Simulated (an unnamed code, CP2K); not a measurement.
A CP2K input for a self-consistent single point of ZrIn3 (I4/mmm, 4 atoms in the cell) (DFT LDA (Pade form), GPW, DZVP-MOLOPT-SR-GTH basis, GTH-PADE potentials (GTH_POTENTIALS)):

```
&GLOBAL
  PROJECT scf
  RUN_TYPE ENERGY_FORCE
  PRINT_LEVEL MEDIUM
&END GLOBAL
&FORCE_EVAL
  METHOD Quickstep
  STRESS_TENSOR ANALYTICAL
  &DFT
    BASIS_SET_FILE_NAME BASIS_MOLOPT
    POTENTIAL_FILE_NAME GTH_POTENTIALS
    &QS
      METHOD GPW
      EPS_DEFAULT 1E-10
    &END QS
    &MGRID
      CUTOFF 500
      REL_CUTOFF 40
      NGRIDS 5
    &END MGRID
    &SCF
      SCF_GUESS ATOMIC
      EPS_SCF 1E-7
      MAX_SCF 100
      ADDED_MOS 9
      &DIAGONALIZATION
        ALGORITHM STANDARD
      &END DIAGONALIZATION
      &MIXING
        METHOD BROYDEN_MIXING
        ALPHA 0.3
        NBUFFER 8
      &END MIXING
      &SMEAR ON
        METHOD FERMI_DIRAC
        ELECTRONIC_TEMPERATURE [K] 1160.45
      &END SMEAR
    &END SCF
    &KPOINTS
      SCHEME MONKHORST-PACK 7 7 7
    &END KPOINTS
    &XC
      &XC_FUNCTIONAL PADE
      &END XC_FUNCTIONAL
    &END XC
    &PRINT
      &MO
        EIGENVALUES T
        OCCUPATION_NUMBERS T
        NDIGITS 8
        FILENAME mo
        &EACH
          QS_SCF 0
        &END EACH
        ADD_LAST NUMERIC
      &END MO
      &MULLIKEN ON
      &END MULLIKEN
    &END PRINT
  &END DFT
  &SUBSYS
    &CELL
      A 5.83321900 0.00000000 0.00000000
      B 2.66326800 5.18974400 0.00000000
      C -4.24824300 -2.59487200 3.04064300
      PERIODIC XYZ
    &END CELL
    &COORD
      SCALED
      Zr       0.00000000     0.00000000     0.00000000
      In       0.25000000     0.75000000     0.50000000
      In       0.75000000     0.25000000     0.50000000
      In       0.50000000     0.50000000     0.00000000
    &END COORD
    &KIND Zr
      BASIS_SET DZVP-MOLOPT-SR-GTH
      POTENTIAL GTH-PADE-q12
    &END KIND
    &KIND In
      BASIS_SET DZVP-MOLOPT-SR-GTH
      POTENTIAL GTH-PADE-q13
    &END KIND
  &END SUBSYS
  &PRINT
    &FORCES ON
    &END FORCES
    &STRESS_TENSOR ON
    &END STRESS_TENSOR
  &END PRINT
&END FORCE_EVAL
```

Problem. Give the unnamed-code input for the same structure, mesh, smearing and functional.

Solution. One input that does it (others would too):

Unnamed-code input:
```yaml
crystal:
  lattice:
    - [-2.15005900, 2.15005900, 4.97804500]
    - [2.15005900, -2.15005900, 4.97804500]
    - [2.15005900, 2.15005900, -4.97804500]
  atoms:
    - { symbol: Zr, position_ang: [0.00000000, 0.00000000, 0.00000000] }
    - { symbol: In, position_ang: [2.15005900, 0.00000000, 2.48902250] }
    - { symbol: In, position_ang: [0.00000000, 2.15005900, 2.48902250] }
    - { symbol: In, position_ang: [0.00000000, 0.00000000, 4.97804500] }
kpoints:
  mp_grid: { grid: [7, 7, 7] }
hamiltonian:
  xc: lda
  pseudopotentials: { paw: { folder: ./paw }, kind: paw }
scf:
  occupations: { method: fermi_dirac, width: 0.1 }
output:
  forces: true
  eigenvalues: true
  stress: true
```

Basis settings and potentials, where a program has them, do not carry over. This input uses DFT, LDA (PW92), plane waves, PAW files made with PBE. LDA parametrisations can differ slightly between programs. Both were run: pressure -6.23 GPa in CP2K and -6.59 in the unnamed code. The unnamed code's pressure is the one without its finite-basis correction.

On CP2K: the starting cell comes from a database of computed structures (which also holds hypothetical and non-ambient phases and stackings), without a prior relaxation at this level. Its lattice was rescaled by a random factor within 2.5 % of one. Values carry the incompleteness of an atom-centred basis. With a pressure of about -6 GPa the cell is away from its equilibrium volume at this level.

On the unnamed code: the starting cell comes from a database of computed structures (which also holds hypothetical and non-ambient phases and stackings), without a prior relaxation at this level. Its lattice was rescaled by a random factor within 2.5 % of one. With a pressure of about -7 GPa the cell is away from its equilibrium volume at this level.
